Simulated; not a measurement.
The reference is HfO2 in the fluorite structure (space group Fm-3m, No. 225).

```
HfO2
1.0
    0.00000     2.52923     2.52923
    2.52923     0.00000     2.52923
    2.52923     2.52923     0.00000
Hf O
1 2
Direct
  0.00000   0.00000   0.00000
  0.25000   0.25000   0.25000
  0.75000   0.75000   0.75000
```

The other end (x = 1) is ZrO2 in the fluorite structure (space group Fm-3m, No. 225): 10.98 Å³/atom, gap 3.89 eV; this end may not be an ambient phase.

Calculations: Kohn–Sham DFT with the r2SCAN functional, run with PAW and 500 eV plane waves, no SOC.

For the base:

Band gap: 4.30 eV

It is then changed as follows: Zr replaces 75.0 % of the Hf, ordered in a cell of 12 atoms (symmetry P4/mmm), with cell and positions relaxed but this symmetry kept.

Starting cell:

```yaml
crystal:
  lattice:
    - [0.00000, -2.54082, -2.54082]
    - [0.00000, -2.54082, 2.54082]
    - [-10.16327, 0.00000, 0.00000]
  atoms:
    - { symbol: Hf, position: [0.00000, 0.00000, 0.00000] }
    - { symbol: Zr, position: [0.50000, 0.50000, 0.75000] }
    - { symbol: Zr, position: [0.00000, 0.00000, 0.50000] }
    - { symbol: Zr, position: [0.50000, 0.50000, 0.25000] }
    - { symbol: O, position: [0.50000, 0.00000, 0.87500] }
    - { symbol: O, position: [0.00000, 0.50000, 0.62500] }
    - { symbol: O, position: [0.50000, 0.00000, 0.37500] }
    - { symbol: O, position: [0.00000, 0.50000, 0.12500] }
    - { symbol: O, position: [0.50000, 0.00000, 0.62500] }
    - { symbol: O, position: [0.00000, 0.50000, 0.37500] }
    - { symbol: O, position: [0.50000, 0.00000, 0.12500] }
    - { symbol: O, position: [0.00000, 0.50000, 0.87500] }
```

Problem. Estimate the effect on the deviation of the volume from the linear and band gap.

Solution. The deviation of the volume from the linear (Vegard-type) interpolation comes out as 0.0 %; the band gap decreases by 0.436 eV, from 4.30 eV to 3.87 eV.

Each cell is one ordered arrangement of few atoms, which overstates ordering effects compared with a random alloy. With Hf present, leaving out spin-orbit coupling can change the band edges. No phonon test of stability was made; cubic HfO2 and ZrO2 are both unstable at low temperature to a tetragonal shift of the oxygen columns, which the symmetry kept here rules out. This is not the structure that HfO2 has at room temperature and ambient pressure. This is not the structure that ZrO2 has at room temperature and ambient pressure.
